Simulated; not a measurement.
# PbTe: thickness series

Start from PbTe in the rock salt structure (space group Fm-3m, No. 225).

```
CELL_PARAMETERS angstrom
      0.00000     3.28470     3.28470
      3.28470     0.00000     3.28470
      3.28470     3.28470     0.00000
ATOMIC_POSITIONS crystal
  Te 0.00000 0.00000 0.00000
  Pb 0.50000 0.50000 0.50000
```

Cartesian axes are those of the cell as printed.

Free-standing slabs (2 atom(s) a layer) normal to the z axis with 15 Å of vacuum; in-plane cell held at bulk.

Levels (PAW, earlier PAW set): PBE (420 eV, scalar-relativistic without spin-orbit coupling); PBEsol (420 eV, scalar-relativistic without spin-orbit coupling).

The base cell above is that of PBE; each level relaxes its own structures.

| case | band gap, PBE | band gap, PBEsol |
|---|---|---|
| 1 layer | 0.50 eV | 0.35 eV |
| 2 layers | 1.28 eV | 1.17 eV |
| 3 layers | 0.90 eV | 0.79 eV |
| 4 layers | 1.19 eV | 1.05 eV |
| 5 layers | 0.91 eV | 0.78 eV |
| 6 layers | 1.09 eV | 0.94 eV |
| 7 layers | 0.90 eV | 0.74 eV |

PBE lies above PBEsol in every row, by 0.12 eV to 0.15 eV. Near ties aside, they put the cases in the same order.

Spin-orbit coupling, missing from the scalar runs, can matter with Pb and Te. No phonon test of stability was made.
